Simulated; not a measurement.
Band offsets of SrSnO3 less PbTiO3 at a (001) junction, both in the cubic perovskite type (PbTiO3 and SrSnO3 held in this type, which need not be the stable form; untilted and non-polar, as the cell's symmetry holds it, where a distortion can lie lower) on the lattice of SrTiO3, left-anion interfaces, from a 4/4 superlattice relaxed at PBE. Every level ran on that geometry; hybrids on coarser meshes.

Levels used, each named beside its values: PBE (plane waves to 420 eV, PAW); HSE06 (plane waves to 420 eV, PAW). Geometries and values that name no level are of the first. Spin–orbit coupling is left out; the runs are not spin-polarised; with elements this heavy it can move edges by tenths of an eV. Its k-point mesh 6×6×1, Fermi–Dirac width 0.01 eV. HSE06 ran on meshes of its own (5×5×5, 4×4×1); its edges and gaps are taken over the mesh and over extra points off it, mostly where PBE has its edges.

```json
[
 {"level": "PBE", "valence offset (eV)": "-0.39", "conduction offset (eV)": "–", "alignment": "–"},
 {"level": "HSE06 edges, PBE line-up", "valence offset (eV)": "(withheld)", "conduction offset (eV)": "(withheld)", "alignment": "–"},
 {"level": "HSE06", "valence offset (eV)": "(withheld)", "conduction offset (eV)": "(withheld)", "alignment": "–"}
]
```

### Question
Some entries are withheld; supply them.

### Answer

- HSE06 edges, PBE line-up, valence offset (eV): -0.94
- HSE06 edges, PBE line-up, conduction offset (eV): -0.15
- HSE06, valence offset (eV): -0.79
- HSE06, conduction offset (eV): 0.00

Against the last row, PBE's valence offset differs by +0.40 eV (PBE less that row).
